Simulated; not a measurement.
# AlP/ZnS (001) superlattice on ZnS, mixed-anion interfaces in a 1x2 pattern

A (001) superlattice of 6 double layers of AlP and 6 of ZnS (both in the zinc blende type), in-plane lattice that of ZnS; at each interface one plane holds the two anions half and half, in a 1x2 pattern; the cell holds S12P12Al12Zn12.

All values below come from PBE (plane waves to 420 eV, PAW). Spin–orbit coupling is left out; PBE gaps are too small against experiment. Its k-point mesh 6×3×1, Fermi–Dirac width 0.01 eV.

The period is 33.06 Å and the in-plane lattice vector is 3.849 Å. The PBE gap of the superlattice over the mesh and listed points off it is 1.09 eV.

```yaml
crystal:
  lattice:
    - [3.84930, 0.00000, 0.00000]
    - [0.00000, 7.69859, 0.00000]
    - [0.00000, 0.00000, 33.05796]
  atoms:
    - { symbol: S, position: [0.50000, 0.00000, 0.00177] }
    - { symbol: P, position: [0.50000, 0.50000, 0.99964] }
    - { symbol: Al, position: [0.50000, 0.25757, 0.04194] }
    - { symbol: Al, position: [0.50000, 0.74243, 0.04194] }
    - { symbol: P, position: [0.00000, 0.24617, 0.08379] }
    - { symbol: P, position: [0.00000, 0.75383, 0.08379] }
    - { symbol: Al, position: [0.00000, 0.00000, 0.12671] }
    - { symbol: Al, position: [0.00000, 0.50000, 0.12512] }
    - { symbol: P, position: [0.50000, 0.00000, 0.16864] }
    - { symbol: P, position: [0.50000, 0.50000, 0.16739] }
    - { symbol: Al, position: [0.50000, 0.25147, 0.21011] }
    - { symbol: Al, position: [0.50000, 0.74853, 0.21011] }
    - { symbol: P, position: [0.00000, 0.25141, 0.25221] }
    - { symbol: P, position: [0.00000, 0.74859, 0.25221] }
    - { symbol: Al, position: [0.00000, 0.00000, 0.29386] }
    - { symbol: Al, position: [0.00000, 0.50000, 0.29475] }
    - { symbol: P, position: [0.50000, 0.00000, 0.33585] }
    - { symbol: P, position: [0.50000, 0.50000, 0.33695] }
    - { symbol: Al, position: [0.50000, 0.24777, 0.37851] }
    - { symbol: Al, position: [0.50000, 0.75223, 0.37851] }
    - { symbol: P, position: [0.00000, 0.25016, 0.42062] }
    - { symbol: P, position: [0.00000, 0.74984, 0.42062] }
    - { symbol: Al, position: [0.00000, 0.00000, 0.46149] }
    - { symbol: Al, position: [0.00000, 0.50000, 0.46346] }
    - { symbol: S, position: [0.50000, 0.00000, 0.50317] }
    - { symbol: P, position: [0.50000, 0.50000, 0.50337] }
    - { symbol: Zn, position: [0.50000, 0.26353, 0.54645] }
    - { symbol: Zn, position: [0.50000, 0.73647, 0.54645] }
    - { symbol: S, position: [0.00000, 0.24559, 0.58778] }
    - { symbol: S, position: [0.00000, 0.75441, 0.58778] }
    - { symbol: Zn, position: [0.00000, 0.00000, 0.62993] }
    - { symbol: Zn, position: [0.00000, 0.50000, 0.62804] }
    - { symbol: S, position: [0.50000, 0.00000, 0.67084] }
    - { symbol: S, position: [0.50000, 0.50000, 0.66946] }
    - { symbol: Zn, position: [0.50000, 0.25168, 0.71131] }
    - { symbol: Zn, position: [0.50000, 0.74832, 0.71131] }
    - { symbol: S, position: [0.00000, 0.25146, 0.75247] }
    - { symbol: S, position: [0.00000, 0.74854, 0.75247] }
    - { symbol: Zn, position: [0.00000, 0.00000, 0.79317] }
    - { symbol: Zn, position: [0.00000, 0.50000, 0.79411] }
    - { symbol: S, position: [0.50000, 0.00000, 0.83423] }
    - { symbol: S, position: [0.50000, 0.50000, 0.83537] }
    - { symbol: Zn, position: [0.50000, 0.24785, 0.87598] }
    - { symbol: Zn, position: [0.50000, 0.75215, 0.87598] }
    - { symbol: S, position: [0.00000, 0.24970, 0.91717] }
    - { symbol: S, position: [0.00000, 0.75030, 0.91717] }
    - { symbol: Zn, position: [0.00000, 0.00000, 0.95671] }
    - { symbol: Zn, position: [0.00000, 0.50000, 0.96052] }
```
